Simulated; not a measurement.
Alloy series in WO2

The parent structure is WO$_{2}$ in the rutile structure (space group P4_2/mnm, No. 136).

```xyz
6
Lattice="4.9549 0.0000 0.0000 0.0000 4.9549 0.0000 0.0000 0.0000 2.6710" Properties=species:S:1:pos:R:3 pbc="T T T"
W      0.0000     0.0000     0.0000
W      2.4775     2.4775     1.3355
O      3.8660     3.8660     1.3355
O      1.0889     1.0889     1.3355
O      3.5664     1.3886     0.0000
O      1.3886     3.5664     0.0000
```

The other end (x = 1) is WC2 (space group P4_2/mnm, No. 136; a hypothetical phase, not in the database extracts checked): 12.35 Å³/atom, gap zero; this end may not be an ambient phase.

C replaces a fraction x of O; each row is one arrangement (x, atoms in the cell, starting space group or random), fully relaxed.

Calculations: PBEsol/PAW, no spin-orbit coupling.

```csv
C fraction x,volume per atom (Å³/atom)
0,10.929
"0.25 (Pmn2_1, 12 atoms)",11.341
"0.375 (Cm, 12 atoms)",?
"0.5 (Pmn2_1, 12 atoms)",11.643
1,12.347
```

Fit V(x) = (1 − x) V(0) + x V(1) − b x(1 − x) with the ends held (b = 0 is Vegard's rule) to the rows shown and predict the withheld row.

Least squares on the printed values gives b = -0.12 Å³/atom (largest residual 0.034 Å³/atom); this predicts 11.490 Å³/atom, against 11.461 Å³/atom from the straight line alone, and the run gives 11.492 Å³/atom, 0.002 higher. So close a match is partly luck, as the fit misses its own rows by up to 0.034 Å³/atom.

These are small ordered cells, not random alloys; other orderings at the same x differ. With W present, leaving out spin-orbit coupling can change the band edges. Stability against distortions was not tested. No Hubbard U is applied, and correlation can decide whether such a compound is a metal. The base is idealised rutile: WO2 at ambient conditions is a monoclinic distortion of it with paired W atoms along the chains, which the 6-atom cell can't hold. The base started from another, 6-atom P2_1/c cell and relaxed to P4_2/mnm, which doesn't show that the paired phase is unstable. The final runs are not spin-polarised. WC2 has a high density of states at the Fermi level and may be magnetic at this level.
